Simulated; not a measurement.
Start from Mg2Sn (space group Fm-3m, No. 225; a = 6.7460 Å).

Modification: the cell is scaled by 1.0546 in all directions; the atoms relax in the strained cell.

Levels (PAW): PBEsol (420 eV, without spin-orbit coupling); r2SCAN (500 eV, no SOC).

The geometry is relaxed with PBEsol.

- PBEsol pressure: -4.9 GPa

Q: What does r2SCAN give at this geometry for the pressure?

A: The pressure drops by 0.2 GPa, from -4.9 GPa to -5.1 GPa.

Single points use the geometry relaxed with PBEsol. Their cutoffs differ, which shifts pressures a little. Whether these cells are dynamically stable was not tested.
